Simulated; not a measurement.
The parent structure is C in the diamond structure (space group Fd-3m, No. 227; a = 3.572 Å). Axes: x, y, z lie along the cube axes.

Level of theory: PBE/PAW, no SOC.

Modification: uniaxial strain ε_zz = −1.00 %, all other strain components held at zero, atoms relaxed at fixed cell.

Predict the stress tensor and what it implies for the stiffness.

Stress of the strained cell less that of the base (GPa, compression positive):
```
   1.33    0.00    0.00
   0.00    1.33    0.00
   0.00    0.00   10.65
```

Then −Δσ_ii/ε with ε = -0.0100 gives relaxed-ion elastic constants: C33 ≈ 1060 GPa, C13 ≈ 133 GPa and C23 ≈ 133 GPa.

No phonon test of stability was made.
